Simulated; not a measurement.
The reference is CdS in the wurtzite structure (space group P6_3mc, No. 186).

```
CdS
1.0
    4.19618     0.00000     0.00000
   -2.09809     3.63400     0.00000
    0.00000     0.00000     6.82953
Cd S
2 2
Direct
  0.33333   0.66667   0.99917
  0.66667   0.33333   0.49917
  0.33333   0.66667   0.37563
  0.66667   0.33333   0.87563
```

The other end (x = 1) is ZnS in the wurtzite structure (space group P6_3mc, No. 186): 20.18 Å³/atom, gap 2.08 eV.

Computed with PBE (PAW; 420 eV plane waves; no spin-orbit coupling).

For the base:

Band gap: 1.11 eV

The change: a fraction x = 0.333 of the Cd sites is given to Zn, ordered in a cell of 12 atoms (starting symmetry Cm) and fully relaxed.

Tabulated Pauling electronegativity and covalent radius: Cd 1.69, 1.44 Å; Zn 1.65, 1.22 Å.

Starting cell:

```yaml
crystal:
  lattice:
    - [-4.08864, 0.00000, 0.00000]
    - [2.04432, -3.54087, -6.65450]
    - [0.00000, -7.08173, 6.65450]
  atoms:
    - { symbol: Zn, position: [0.55583, 0.11167, 0.11083] }
    - { symbol: Zn, position: [0.88917, 0.77833, 0.77750] }
    - { symbol: Cd, position: [0.22250, 0.44500, 0.44417] }
    - { symbol: Cd, position: [0.27806, 0.55611, 0.05528] }
    - { symbol: Cd, position: [0.61139, 0.22278, 0.72194] }
    - { symbol: Cd, position: [0.94472, 0.88944, 0.38861] }
    - { symbol: S, position: [0.76368, 0.52736, 0.90299] }
    - { symbol: S, position: [0.09701, 0.19402, 0.56966] }
    - { symbol: S, position: [0.43034, 0.86069, 0.23632] }
    - { symbol: S, position: [0.15257, 0.30513, 0.18077] }
    - { symbol: S, position: [0.48590, 0.97180, 0.84743] }
    - { symbol: S, position: [0.81923, 0.63847, 0.51410] }
```

**Question.** What happens to the band gap, mean first-shell distances and deviation of the volume from the linear?

**Answer.** The band gap rises by 0.134 eV, from 1.11 eV to 1.25 eV; the mean first-shell distances comes out as Cd–S 2.548 Å (shortest in the end compound 2.565 Å), Zn–S 2.405 Å (shortest in the end compound 2.357 Å); the deviation of the volume from the linear (Vegard-type) interpolation comes out as -0.4 %.

These are small ordered cells, not random alloys; other orderings at the same x differ. Stability against distortions was not tested.
